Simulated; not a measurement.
This concerns the formation energy of V_Mg in Mg (hcp, P6₃/mmc). Reaction: 35 Mg (hcp) → cell A.

A: a supercell of 36 sites of Mg (hcp, P6₃/mmc) with one empty Mg site amid 12 Mg; spin state with PBE: run without spin.

Setting: static, neutral cells (PAW) whose structures rest at the PBE level. The program runs with its default PAW set. Other levels take these structures. The lattices are those relaxed with PBE, so at other levels the solids can be strained, which adds to the spread. Larger cells are relaxed from a start prepared with the learned potential CHGNet, on a coarser mesh till forces fall under 0.03 eV/Å, which some starts already meet. A dispersion term was computed beside PBE (D3(BJ)) and r2SCAN (D4) only, and is taken off here. The PAW files were made for PBE and serve at the other functionals too. Space groups of crystals are read within 0.01 Å. Mesh and cell size may move defect energies by 0.1 eV or more. Cell A has symmetry P-6m2 within 0.02 Å and got no random move, so less symmetric positions, which may lie lower, weren't tried.

Measured vacancy formation enthalpy: 0.73 eV (midpoint of the printed range; as tabulated in Houze and co-workers, 2007, arXiv:0708.0075). It comes from high temperatures and an isolated vacancy, so it sets the scale and ranks no level.

### Question
What do the levels (PBE, LDA, PBEsol, RPBE, r2SCAN) give beside the measured value?

### Answer
| Functional | computed (eV) | computed less measured |
|---|---|---|
| PBE | 0.79 | 0.06 |
| LDA | 0.89 | 0.16 |
| PBEsol | 0.87 | 0.14 |
| RPBE | 0.73 | 0.00 |
| r2SCAN | 0.93 | 0.20 |

The levels shown span 0.20 eV, from RPBE (0.73) to r2SCAN (0.93).
